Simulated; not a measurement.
Abridged output:

```
Pseudopotential: H, paw, valence charge 1
Crystal: 2 atoms, lattice volume = 8.686 Å³
Basis set: ecut = 500 eV, 219 PW (Γ), exchange–correlation on 80×80×80 points (64 copies of the dense FFT grid, shifted against one another)
Bands: 5, of which v1, the nominal top of the filled ones, is band 1 counted from 1 (0 counted from 0)
Symmetry: 12 space group operations
k-points: 670 of 6859
Functional: x = r2scan, c = r2scan + rvv10(b = 11.95, C = 0.0093); τ floored in thin density (d = 2e-4 eV/Å³)
SCF iter   1: F=—  HF=-30.586413 eV  |F-HF|=—  |Δ(HF+E_count)|=         —  Δρ=9.66e-3  dr2=9.03e-3  dr2_τ=3.77e-3  ethr=1.77e-3  ⟨swp⟩=4.6  Hψ=29467  notcnv=0
SCF iter   2: F=—  HF=-30.596924 eV  |F-HF|=—  |Δ(HF+E_count)|=   1.05e-2  Δρ=5.02e-3  dr2=2.30e-3  dr2_τ=4.69e-5  ethr=4.52e-4  ⟨swp⟩=2.8  Hψ=11994  notcnv=0
SCF 1 converged in 6 iterations: F = -30.597457 eV  dr2 = 4.12e-12
SCF converged after 6 iterations
Free energy (F): -30.597457 eV
Internal energy: -30.597456 eV  (E = F + TS)
E sigma→0 (E₀):  -30.597456 eV
Entropy (-TS):   -0.000001 eV (-0.001 meV/atom)
Fermi energy:    1.686583 eV
--- Forces (eV/Å), atoms counted from 1 ---
  atom   1  H      0.00000000    -0.00000000    -0.00005649
  atom   2  H      0.00000000     0.00000000     0.00005649
--- Stress (GPa, compression-positive) ---
        0.000811      -0.000000       0.000000
       -0.000000       0.000811      -0.000000
        0.000000      -0.000000      -0.002506
  P = ⅓ Tr σ = -0.0003 GPa (-0.003 kbar)
```

Question: What was computed, and what are the main results?

Answer: H (space group R-3m, No. 166; a hypothetical phase, not in the database extracts checked), 2 atoms in the cell, with r2SCAN+rVV10 (plane waves to 500 eV, PAW, no spin-orbit coupling). The last SCF converged to F = -30.597457 eV, or -15.2987 eV per atom, at a pressure of 0.00 GPa. The total energy compares only with runs of the same code, potentials and settings.

Stability against distortions was not tested. The cell was made from Bi by this change: Bi → H; the result is a hypothetical phase, not in the database extracts checked. H changed shape or symmetry markedly on relaxing and may have left the parent's structure type.
